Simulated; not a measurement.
hcp Ru: the defect Au_Ru

Method: PBE, PAW (plane waves to 420 eV). Set-up: 48-site cell; 4×4×4 shifted k-points; start: the Ru site; no spin–orbit coupling; finite-size errors of tenths of an eV; the relaxation kept the symmetry of the starting site; flagged in the runs: a host that isn't quite at rest in this cell.

Neighbours after relaxation, in Å: of the Au atom: Ru 2.71, Ru 2.71, Ru 2.71, Ru 2.71, Ru 2.71, Ru 2.71, Ru 2.76, Ru 2.76 (the shell may go on).

Formation energies E_f are those of the neutral cell. Chemical conditions: host crystal and elements as references (Δμ(Ru) = 0.00 eV, Δμ(Au) = 0.00 eV; Au taken from its element, since no compound that bounds it was computed at this level; only phases computed here count, gases as isolated molecules at 0 K). Reference phases: Au: fcc Au, Ru: hcp Ru.

| charge | moment (μB) | largest move off a lattice site (Å) | E_f, host crystal and elements as references (eV) |
|---|---|---|---|
| 0 | not spin-polarised | 0.05 | 1.22 |

Flagged in the runs: a host that isn't quite at rest in this cell.

All states together cost around 18 core-minutes (rough).
